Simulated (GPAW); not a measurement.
# GPAW run on BPO4 (I-4, 6 atoms in the cell): self-consistent single point

Method: LDA (Perdew-Wang 92), GPAW PAW datasets LDA (gpaw-data 1.0.1) (plane waves; GPAW 25.7.0).

Input as run:

```python
from ase import Atoms
from ase.units import GPa
from gpaw import GPAW

atoms = Atoms(['P', 'B', 'O', 'O', 'O', 'O'],
              cell=[[-2.173581, 2.173581, 3.331620],
                    [2.173581, -2.173581, 3.331620],
                    [2.173581, 2.173581, -3.331620]],
              positions=[[0.000000, 0.000000, 0.000000],
                         [0.000000, 2.173581, 1.665810],
                         [0.599908, 1.130262, 0.872884],
                         [-1.043319, 1.573673, 2.458736],
                         [1.573673, 1.043319, 4.204504],
                         [3.216900, 0.599908, -0.872884]],
              pbc=True)

calc = GPAW(mode={'name': 'pw', 'ecut': 900},
            xc='LDA',
            kpts={'size': (6, 6, 6), 'gamma': True},
            occupations={'name': 'methfessel-paxton', 'width': 0.1, 'order': 0},
            nbands=-10,
            convergence={'density': 1e-05, 'energy': 1e-05},
            symmetry={'symmorphic': False, 'tolerance': 0.0005},
            maxiter=100)

atoms.calc = calc

energy = atoms.get_potential_energy()
print('Energy (eV):', round(energy, 6))
forces = atoms.get_forces()
print('Forces (eV/Ang):')
print(forces.round(5))
stress = atoms.get_stress()
print('Stress (GPa, Voigt):', (stress / GPa).round(4))
```

Log, with long lists cut:

```
Input parameters:
  convergence: {density: 1e-05,
                energy: 1e-05}
  kpts: {gamma: True,
         size: (6, 6, 6)}
  maxiter: 100
  mode: {ecut: 900,
         name: pw}
  nbands: -10
  occupations: {name: methfessel-paxton,
                order: 0,
                width: 0.1}
  symmetry: {symmorphic: False,
             tolerance: 0.0005}

species:
  P:
    name: Phosphorus
    Z: 15.0
    valence: 5
    core: 10
    charge: 0.0
    file: P.LDA.gz

    # Using partial waves for P as LCAO basis

  B:
    name: Boron
    Z: 5.0
    valence: 3
    core: 2
    charge: 0.0
    file: B.LDA.gz

    # Using partial waves for B as LCAO basis

  O:
    name: Oxygen
    Z: 8.0
    valence: 6
    core: 2
    charge: 0.0
    file: O.LDA.gz

    # Using partial waves for O as LCAO basis

Reference energy: -18046.852365  # eV

Spin-paired calculation

Convergence criteria:
 Maximum [total energy] change in last 3 cyles: 1e-05 eV / valence electron
 Maximum integral of absolute [dens]ity change: 1e-05 electrons / valence electron
 Maximum integral of absolute [eigenst]ate change: 4e-08 eV^2 / valence electron
 Maximum number of scf [iter]ations: 100

Symmetries present (total): 4
Symmetries with fractional translations: 0
216 k-points: 6 x 6 x 6 Monkhorst-Pack grid + [1/12,1/12,1/12]
36 k-points in the irreducible part of the Brillouin zone
       k-points in crystal coordinates                weights
   0:     0.00000000    0.00000000    0.00000000          1/216
   1:     0.16666667   -0.16666667    0.00000000          4/216
   2:     0.16666667   -0.16666667    0.16666667          4/216
   [... 7 lines left out ...]
          ...
  35:     0.50000000    0.50000000    0.50000000          1/216

Wave functions: Plane wave expansion
  Cutoff energy: 900.000 eV
  Number of coefficients (min, max): 3824, 3884
  Pulay-stress correction: 0.000000 eV/Ang^3 (de/decut=0.000000)

Occupation numbers: Methfessel-Paxton:
  width: 0.1000  # eV
  order: 0

Eigensolver

Densities:
  Coarse grid: 32*32*32 grid
  Fine grid: 64*64*64 grid
  Total Charge: 0.000000

Density mixing:
  Method: separate
  Backend: pulay
  Linear mixing parameter: 0.05
  old densities: 5
  Damping of long wavelength oscillations: 50

Hamiltonian:
  XC and Coulomb potentials evaluated on a 64*64*64 grid
  External potential:
    NoExternalPotential

Number of atoms: 6
Number of atomic orbitals: 24
Number of bands in calculation: 26
Number of valence electrons: 32
Bands to converge: occupied

Density initialized from atomic densities
  24 bands from LCAO basis set
  2 bands from random numbers

Atomic positions and initial magnetic moments

Positions:
   0 P      0.000000    0.000000    0.000000    ( 0.0000,  0.0000,  0.0000)
   1 B      0.000000    2.173581    1.665810    ( 0.0000,  0.0000,  0.0000)
   2 O      0.599908    1.130262    0.872884    ( 0.0000,  0.0000,  0.0000)
   3 O     -1.043319    1.573673    2.458736    ( 0.0000,  0.0000,  0.0000)
   4 O      1.573673    1.043319    4.204504    ( 0.0000,  0.0000,  0.0000)
   5 O      3.216900    0.599908   -0.872884    ( 0.0000,  0.0000,  0.0000)

Unit cell:
           periodic     x           y           z      points  spacing
  1. axis:    yes   -2.173581    2.173581    3.331620    32     0.1138
  2. axis:    yes    2.173581   -2.173581    3.331620    32     0.1138
  3. axis:    yes    2.173581    2.173581   -3.331620    32     0.0961

  Lengths:   4.533056   4.533056   4.533056
  Angles:  122.695061 122.695061  85.392147

Effective grid spacing dv^(1/3) = 0.1243

     iter     time        total  log10-change:
                         energy   eigst   dens
iter:   1 --:--:--   -55.936779
iter:   2 --:--:--   -54.851824   -1.25  -0.81
iter:   3 --:--:--   -51.521092   -0.74  -0.86
iter:   4 --:--:--   -51.476905   -1.81  -1.24
iter:   5 --:--:--   -51.500496   -1.75  -1.36
iter:   6 --:--:--   -51.440993   -2.31  -1.85
iter:   7 --:--:--   -51.466623   -2.73  -2.18
iter:   8 --:--:--   -51.433936   -2.41  -1.96
iter:   9 --:--:--   -51.433492   -3.50  -2.65
iter:  10 --:--:--   -51.432046   -4.25  -2.70
iter:  11 --:--:--   -51.432049   -5.77  -3.52
iter:  12 --:--:--   -51.432046c  -6.25  -3.65
iter:  13 --:--:--   -51.432041c  -6.74  -3.69
iter:  14 --:--:--   -51.432041c  -6.93  -3.83
iter:  15 --:--:--   -51.432041c  -7.45c -3.92
iter:  16 --:--:--   -51.432040c  -7.28  -3.93
iter:  17 --:--:--   -51.432040c  -8.69c -4.06
iter:  18 --:--:--   -51.432039c  -7.11  -4.10
iter:  19 --:--:--   -51.432039c  -7.98c -4.49
iter:  20 --:--:--   -51.432039c  -8.33c -4.54
iter:  21 --:--:--   -51.432039c  -9.13c -4.72
iter:  22 --:--:--   -51.432039c  -8.24c -4.78
iter:  23 --:--:--   -51.432039c  -9.47c -5.27c

Converged after 23 iterations.

Dipole moment: (-2.742360, 2.742360, -0.000000) |e|*Ang

Energy contributions relative to reference atoms: (reference = -18046.852365)

Kinetic:        +52.000599
Potential:      -48.511383
External:        +0.000000
XC:             -55.700496
Entropy (-ST):   -0.000000
Local:           +0.779240
SIC:             +0.000000
--------------------------
Free energy:    -51.432039
Extrapolated:   -51.432039

Showing only first 2 kpts
 Kpt  Band  Eigenvalues  Occupancy
  0    14      1.21775    2.00000
  0    15      1.21775    2.00000
  0    16      8.65383    0.00000
  0    17      9.63271    0.00000

  1    14      1.22400    2.00000
  1    15      1.25727    2.00000
  1    16      9.31535    0.00000
  1    17      9.99579    0.00000

Fermi level: 3.43419

Gap: 7.211 eV
Transition (v -> c):
  (s=0, k=35, n=15, [0.50, 0.50, 0.50]) -> (s=0, k=0, n=16, [0.00, 0.00, 0.00])
Direct/indirect transitions are different
Direct gap: 7.436 eV
Transition at: (s=0, k=0, n=15, [0.00, 0.00, 0.00])
Energy (eV): -51.432039

Forces in eV/Ang:
  0 P     0.00000    0.00000    0.00000
  1 B     0.00000    0.00000    0.00000
  2 O     0.05326   -0.65709   -0.81695
  3 O    -0.65709   -0.05326    0.81695
  4 O    -0.05326    0.65709   -0.81695
  5 O     0.65709    0.05326    0.81695

Stress tensor:
     0.005133     0.000000     0.000000
     0.000000     0.005133     0.000000
     0.000000     0.000000     0.009753
Stress (GPa, Voigt): [0.8224 0.8224 1.5626 0.     0.     0.    ]
```

The run converged in 23 iterations. GPAW prints stress with tension positive.

At such cutoffs GPAW's stress carries a finite-basis (Pulay) error, which enters relaxed cells too; its log prints stress with tension positive.

The starting cell comes from a database of published, mostly measured structures (it also holds non-ambient and calculated ones), without a prior relaxation at this level. Its lattice was rescaled by a random factor within 2.5 % of one. Forces in this geometry exceed 1 eV/Å. The log's line on a gap gives a spacing of levels on this mesh, which the program prints for metals too.

Cost on one core of a shared machine: roughly 90 s.
